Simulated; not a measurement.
Start from BaTiO3 in the cubic perovskite structure (space group Pm-3m, No. 221; a = 3.9940 Å). Axes: x, y, z lie along the cube axes.

Structures relaxed with Kohn–Sham DFT with the r2SCAN functional, run with PAW and 500 eV plane waves, scalar-relativistic without spin-orbit coupling.

Base:

Simulated powder pattern, Mo Kα, λ = 0.71073 Å (kinematic, ideal powder, no thermal factors, no anomalous dispersion; the 10 strongest lines at most, above 2 %, up to 2θ = 40°):

| 2θ (°) | I/Imax (%) | hkl |
|---|---|---|
| 10.21 | 18 | (100) |
| 14.46 | 100 | (110) |
| 17.73 | 26 | (111) |
| 20.50 | 37 | (200) |
| 22.95 | 11 | (210) |
| 25.18 | 44 | (211) |
| 29.15 | 24 | (220) |
| 32.68 | 20 | (310) |
| 34.33 | 9.9 | (311) |
| 38.89 | 23 | (321) |

Perturbation: the symmetric strain tensor [-0.0075 -0.0065 -0.0033; -0.0065 0.0007 0.0013; -0.0033 0.0013 -0.0087]; the atoms relax in the strained cell.

Q: Predict the new powder pattern.

A: 
Simulated powder pattern, Mo Kα, λ = 0.71073 Å (kinematic, ideal powder, no thermal factors, no anomalous dispersion; the 10 strongest lines at most, above 2 %, up to 2θ = 40°):

| 2θ (°) | d (Å) | I/Imax (%) | hkl |
|---|---|---|---|
| 10.29 | 3.961 | 36 | (100) |
| 14.41 | 2.833 | 51 | (1 -1 0) |
| 14.50 | 2.816 | 50 | (011) |
| 14.53 | 2.810 | 100 | (1 0 -1) |
| 14.60 | 2.796 | 49 | (110) |
| 14.62 | 2.792 | 49 | (101) |
| 20.49 | 1.998 | 38 | (020) |
| 20.66 | 1.982 | 37 | (200) |
| 20.68 | 1.980 | 37 | (002) |
| 29.30 | 1.405 | 24 | (2 0 -2) |

The indices refer to the base's conventional cell; one index is shown for lines that coincide. The space group is now P-1 (No. 2).

Whether these cells are dynamically stable was not tested. All final runs are without spin polarisation. Many cubic perovskites are stable only at high temperature; tilts and polar distortions were not tested. This is not the structure that BaTiO3 has at room temperature and ambient pressure.
